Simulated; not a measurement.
BN (model structure, started from the rocksalt type, Fm-3m, No. 225, 2 atoms in the cell), treated with PBE0 form with 10 % exact exchange (plane waves, PAW).

Settings: plane-wave cutoff 460 eV, 12×12×12 k mesh, Fermi–Dirac smearing 0.01 eV, scalar-relativistic PAW data made under PBE.

Cell (relaxed with PBEsol):

```cif
data_B4N4
_chemical_formula_sum 'N4 B4'
_space_group_name_H-M_alt 'Fm-3m'
_space_group_IT_number 225
_space_group_name_Hall '-F 4 2 3'
_cell_length_a 3.48259
_cell_length_b 3.48259
_cell_length_c 3.48259
_cell_angle_alpha 90.000
_cell_angle_beta 90.000
_cell_angle_gamma 90.000
loop_
_atom_site_label
_atom_site_type_symbol
_atom_site_symmetry_multiplicity
_atom_site_Wyckoff_symbol
_atom_site_fract_x
_atom_site_fract_y
_atom_site_fract_z
_atom_site_occupancy
N1 N 4 a 0.00000 0.00000 0.00000 1
B1 B 4 b 0.50000 0.50000 0.50000 1
```
(The calculation used a cell of 2 atoms; values per cell refer to that cell.)

### Question
What does this level give for the band gap, smallest direct gap on the k points sampled and Γ–Γ gap?

### Answer

- band gap = 1.94 eV (on the SCF k mesh) (indirect)
- smallest direct gap on the k points sampled = 6.72 eV
- Γ–Γ gap = 11.30 eV

Note: the relaxation could raise the start's symmetry but not lower it, so the cell can be a saddle point; cell and atoms aren't relaxed at this level (pressure 2.0 GPa).

Static lattice: no zero-point or thermal effects.

The result took roughly 60 core-seconds.

A model structure was made by putting elements into a prototype or built by hand; it is no filed structure, need not be a known phase, and can be a saddle point held by its symmetry.

The program is a code for electronic structure.
